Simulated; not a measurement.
Input and output of a self-consistent single point for NaBi (P4/mmm, 2 atoms in the cell) (unnamed code).

Computed with LDA (PW92), PAW files made with PBE (plane waves; the unnamed code).

```
CELL_PARAMETERS angstrom
      3.40520     0.00000     0.00000
      0.00000     3.40520     0.00000
      0.00000     0.00000     4.86714
ATOMIC_POSITIONS crystal
  Na 0.50000 0.50000 0.50000
  Bi 0.00000 0.00000 0.00000
```

Reference input (self-consistent single point, DFT, PBEsol, plane waves, PAW files made with PBE): kpoints.mp_grid.grid = 10 10 7; hamiltonian.xc = pbesol; hamiltonian.pseudopotentials = {kind: paw} (the program's default PAW files); scf.occupations.method = fermi_dirac; scf.occupations.width = 0.1 eV. This run's input differs from it in these lines:

Unnamed-code input:
```diff
@@ -11,3 +11,3 @@
 hamiltonian:
-  xc: pbesol
+  xc: lda
   pseudopotentials: { paw: { folder: ./paw }, kind: paw }
```

The program printed (abridged):

```
SCF iter   1: F=—  HF=-13555.740216 eV  |F-HF|=—  |Δ(HF+E_count)|=         —  Δρ=4.12e-2  dr2=1.42e0  ethr=3.10e-3  ⟨swp⟩=5.8  Hψ=7296  notcnv=0
all-band conjugate gradients solve this SCF's bands
preconditioner: auto → Kerker (q_TF=auto, 2.366 Å⁻¹)
SCF iter   2: F=—  HF=-13555.339385 eV  |F-HF|=—  |Δ(HF+E_count)|=   4.01e-1  Δρ=1.91e-2  dr2=5.15e-1  ethr=3.10e-3  ⟨swp⟩=3.0  Hψ=3080  notcnv=0  defer=1
   [... lines left out ...]
SCF iter   5: F=—  HF=-13555.131284 eV  |F-HF|=—  |Δ(HF+E_count)|=   9.78e-4  Δρ=5.65e-4  dr2=2.35e-4  ethr=1.57e-5  ⟨swp⟩=1.9  Hψ=1531  notcnv=0  defer=2
SCF iter   6: F=—  HF=-13555.131236 eV  |F-HF|=—  |Δ(HF+E_count)|=   4.72e-5  Δρ=1.38e-4  dr2=1.14e-5  ethr=9.80e-7  ⟨swp⟩=2.3  Hψ=2263  notcnv=0  defer=2
SCF iter   7: F=—  HF=-13555.131244 eV  |F-HF|=—  |Δ(HF+E_count)|=   7.43e-6  Δρ=3.12e-5  dr2=1.07e-6  ethr=4.76e-8  ⟨swp⟩=1.8  Hψ=1547  notcnv=0  defer=2
SCF iter   8: F=-13555.131244 eV  HF=-13555.131244 eV  |F-HF|=5.69e-9  |Δ(HF+E_count)|=   2.03e-7  Δρ=8.03e-6  dr2=5.66e-8  ethr=4.17e-10  ⟨swp⟩=5.3  Hψ=6622  notcnv=0
SCF 1 converged in 8 iterations: F = -13555.131244 eV  dr2 = 5.66e-8
Free energy (F): -13555.131244 eV
Internal energy: -13555.104426 eV  (E = F + TS)
E sigma→0 (E₀):  -13555.117835 eV
Entropy (-TS):   -0.026818 eV (-13.409 meV/atom)
Fermi energy:    7.290150 eV
--- Forces (eV/Å), atoms counted from 1 ---
  atom   1  Na     0.00000000    -0.00000000    -0.00000000
  atom   2  Bi    -0.00000000     0.00000000     0.00000000
--- Stress (GPa, compression-positive) ---
       -1.693610       0.000000       0.000000
        0.000000      -1.693610       0.000000
        0.000000       0.000000      -1.825373
  P = ⅓ Tr σ = -1.7375 GPa (-17.375 kbar)
  The stress holds the Pulay correction. Without it, at fixed plane waves, as pw.x and ABINIT print it: P = -1.7454 GPa
```

The run converged in 8 iterations. Against the reference run the pressure goes from -0.36 to -1.74 GPa.

The starting cell comes from a database of computed structures (which also holds hypothetical and non-ambient phases and stackings), without a prior relaxation at this level. The unnamed code's pressure includes its estimate of the finite-basis (Pulay) stress.
